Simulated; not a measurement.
Consider a (001) superlattice of 7 layers of BaO and 1 of AgBr (both in the rock salt type), in-plane lattice that of BaO; the cell holds Ba7O7Ag1Br1.

These are PBE (plane waves to 420 eV, PAW) values and carry that method's errors. No spin–orbit coupling; PBE gaps are too small against experiment. Its k-point mesh 6×6×1, Fermi–Dirac width 0.01 eV.

Q: Predict its period and gap.

A: period: 23.47 Å
in-plane lattice vector: 3.941 Å
strain of bulk AgBr held on this lattice, in plane and along the normal: -4.56 %, then +6.85 %
PBE gap of the superlattice over the mesh and listed points off it: 0.28 eV
